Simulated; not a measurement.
A structure of fcc Al (1 1 1) on wurtzite GaN (0 0 1), 1 Se added to 3 surface sites at each interface (film strained to the substrate, faces as cut) off equilibrium:

```xyz
54
Lattice="5.5746 0.0000 0.0019 -2.7873 4.8277 0.0033 0.9394 -1.8510 29.8145" Properties=species:S:1:pos:R:3 pbc="T T T"
Ga    -0.8149     1.1079     1.1475
Ga     1.9749     0.5012     1.1446
Ga     1.7456     3.2182     1.0853
Ga     0.9289     1.6149     3.8454
Ga     3.7162    -0.0093     3.8444
Ga    -1.8522     3.2164     3.7948
N     -0.9232     1.5869     3.2257
N      1.8640     0.0197     3.2256
N      1.8580     3.2171     3.2224
N      0.9291     1.6066     5.8030
N      3.7165    -0.0070     5.8021
N     -1.8558     3.2136     5.7747
Ga    -0.9337     1.6097     6.4403
Ga     1.8537    -0.0120     6.4395
Ga     1.8670     3.2132     6.4451
Ga     0.9271     1.6002     9.0446
Ga     3.7137    -0.0074     9.0453
Ga    -1.8603     3.2098     9.0499
N     -0.9322     1.6034     8.3937
N      1.8551    -0.0102     8.3932
N      1.8587     3.2110     8.3976
N      0.9299     1.5997    11.0007
N      3.7144    -0.0044    11.0015
N     -1.8624     3.2089    11.0042
Ga    -0.9263     1.6035    11.6497
Ga     1.8560    -0.0126    11.6488
Ga     1.8518     3.2125    11.6517
Ga     0.9517     1.6009    14.2498
Ga     3.7039     0.0152    14.2479
Ga    -1.8735     3.1913    14.2532
N     -0.9124     1.6140    13.6020
N      1.8557    -0.0281    13.6015
N      1.8382     3.2224    13.6048
N      1.1530     1.3644    16.1884
N      3.8141     0.3142    16.1860
N     -2.1795     3.1425    16.1934
Al     4.1514     2.2161    19.7070
Al     1.3130     1.9496    19.6888
Al     5.5739    -0.0023    16.6999
Al     2.9793    -0.3421    19.7105
Al     1.3960     0.4796    21.9764
Al     4.2096     0.5693    22.0218
Al    -0.0096     2.9165    22.0845
Al     2.7172     3.0032    21.8807
Al     4.1764    -1.0635    24.3742
Al     1.3410    -1.0686    24.3538
Al     2.7561     1.3801    24.2862
Al    -0.0202     1.3457    24.5647
Al     4.0885     2.1963    26.8090
Al     1.4025     2.1997    26.8332
Al     5.5315    -0.2973    26.8735
Al     2.7372    -0.2312    26.5827
Se     2.7868     1.6041    16.9640
Se    -0.0625     1.4085    28.7791
```

Level of theory: PBE (plane waves to 420 eV, PAW). No spin–orbit coupling; the runs are not spin-polarised. Its k-point mesh 6×6×1, Fermi–Dirac width 0.05 eV.

What forces act on the atoms (eV/Å, in the order given), and what is the pressure?


```
atom      Fx      Fy      Fz
----  ------  ------  ------
Ga1   -0.019   0.293   0.531
Ga2   -0.029  -0.258   0.525
Ga3    0.075  -0.020   0.629
Ga4   -0.025   0.054   0.143
Ga5   -0.021  -0.056   0.150
Ga6    0.008  -0.006  -0.125
N7     0.047   0.044  -0.967
N8     0.049  -0.045  -0.993
N9    -0.107  -0.001  -0.863
N10    0.006  -0.014   0.237
N11    0.002   0.013   0.237
N12    0.005  -0.002   0.184
Ga13   0.032  -0.039  -0.306
Ga14   0.032   0.047  -0.302
Ga15  -0.046   0.001  -0.331
Ga16   0.012   0.002  -0.282
Ga17   0.007   0.008  -0.287
Ga18  -0.009  -0.001  -0.264
N19    0.007  -0.001   0.313
N20    0.005   0.005   0.312
N21   -0.004   0.002   0.311
N22    0.011  -0.010   0.228
N23    0.008   0.015   0.223
N24   -0.020   0.001   0.227
Ga25   0.031   0.032  -0.291
Ga26   0.007  -0.048  -0.283
Ga27  -0.038   0.019  -0.285
Ga28  -0.019   0.144  -0.014
Ga29  -0.134  -0.090   0.000
Ga30   0.127  -0.046  -0.009
N31    0.047  -0.027   0.228
N32   -0.038  -0.030   0.225
N33    0.003   0.056   0.220
N34   -0.453  -0.306   0.490
N35    0.461  -0.256   0.548
N36   -0.071   0.546   0.528
Al37   0.067  -0.055   0.025
Al38   0.006   0.061  -0.021
Al39  -0.009   0.047  -0.058
Al40  -0.045  -0.037  -0.009
Al41  -0.032   0.060   0.231
Al42  -0.038  -0.033   0.179
Al43  -0.015   0.035   0.035
Al44   0.082  -0.097   0.190
Al45  -0.071   0.019  -0.112
Al46   0.075   0.008  -0.105
Al47   0.004  -0.096  -0.071
Al48   0.004  -0.003  -0.098
Al49   0.006  -0.019  -0.023
Al50  -0.041  -0.038  -0.025
Al51  -0.002   0.006  -0.197
Al52   0.019  -0.011  -0.080
Se53   0.059   0.069  -1.539
Se54  -0.017   0.057   0.788
```

Pressure: 0.43 GPa.
